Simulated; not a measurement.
Partial pair distribution functions of a relaxed model of amorphous B₇₅C₁₅H₃₀, broadened by 0.06 Å; density 1.94 g/cm³. Computed with PBE, scalar-relativistic without spin-orbit coupling (plane waves to 420 eV, PAW).

The cell was made by melting and quenching with the CHGNet potential and then relaxed with DFT. The hot cell started wider than the set density and was brought back towards it in steps. It is the lowest in DFT energy of 2 quenches. It is a model cell: composition and starting density were chosen by hand, and all elements were melted together. No dispersion term was used. A short ab initio anneal came between quench and relaxation. Its density started from a set value of 1.94 and ended at 1.94 g/cm³. The quench (nominally 240 K/ps over its main leg) was far faster than any real one, so the model tends to hold more defects than a real film. A cell of this size samples the disorder only roughly. The volume was held where the preparation left it, at a PBE pressure of 3.0 GPa. Stress components on the final sampling reach 3.1 GPa.

| r (Å) | g B-B | g B-C | g C-C | g H-H |
|---|---|---|---|---|
| 1.25 | 0.00 | 0.00 | 0.00 | 0.00 |
| 1.35 | 0.00 | 0.10 | 0.00 | 0.12 |
| 1.45 | 0.01 | 1.07 | 0.23 | 0.49 |
| 1.55 | 0.24 | 5.32 | 1.58 | 0.21 |
| 1.65 | 2.06 | 4.92 | 0.68 | 1.00 |
| 1.75 | 5.09 | 1.21 | 0.02 | 1.34 |
| 1.85 | 3.82 | 0.25 | 0.00 | 1.18 |
| 1.95 | 1.12 | 0.05 | 0.00 | 2.12 |
| 2.05 | 0.41 | 0.00 | 0.00 | 2.13 |
| 2.15 | 0.40 | 0.00 | 0.00 | 1.28 |
| 2.25 | 0.18 | 0.04 | 0.00 | 0.92 |
| 2.35 | 0.18 | 0.17 | 0.00 | 1.62 |
| 2.45 | 0.27 | 0.15 | 0.14 | 0.89 |
| 2.55 | 0.47 | 0.45 | 1.63 | 0.76 |
| 2.65 | 0.84 | 1.06 | 1.75 | 0.98 |
| 2.75 | 1.27 | 1.32 | 1.83 | 1.15 |
| 2.85 | 1.83 | 1.59 | 2.44 | 1.15 |
| 2.95 | 1.69 | 1.89 | 0.49 | 1.32 |
| 3.05 | 1.38 | 1.86 | 0.01 | 1.12 |
| 3.15 | 1.27 | 1.79 | 0.07 | 0.92 |
| 3.25 | 1.22 | 1.17 | 1.00 | 0.83 |
| 3.35 | 1.04 | 0.94 | 1.60 | 1.00 |
| 3.45 | 0.84 | 0.71 | 0.89 | 0.71 |
| 3.55 | 0.61 | 0.59 | 1.25 | 0.71 |
| 3.65 | 0.58 | 0.70 | 0.47 | 0.73 |
| 3.75 | 0.80 | 0.87 | 0.50 | 0.94 |
| 3.85 | 0.88 | 0.79 | 1.15 | 1.22 |
| 3.95 | 0.84 | 0.90 | 0.45 | 1.07 |
| 4.05 | 0.83 | 0.93 | 0.63 | 0.97 |
| 4.15 | 0.94 | 1.01 | 1.09 | 1.02 |
| 4.25 | 1.23 | 1.33 | 1.28 | 1.01 |
| 4.35 | 1.24 | 1.47 | 0.84 | 0.85 |
| 4.45 | 1.07 | 1.30 | 0.64 | 0.85 |
| 4.55 | 0.99 | 1.22 | 1.00 | 0.84 |
| 4.65 | 0.89 | 0.95 | 1.36 | 0.66 |
| 4.75 | 0.75 | 1.03 | 0.73 | 0.88 |

Within 2.06 Å each B has 4.32 B neighbours on average.
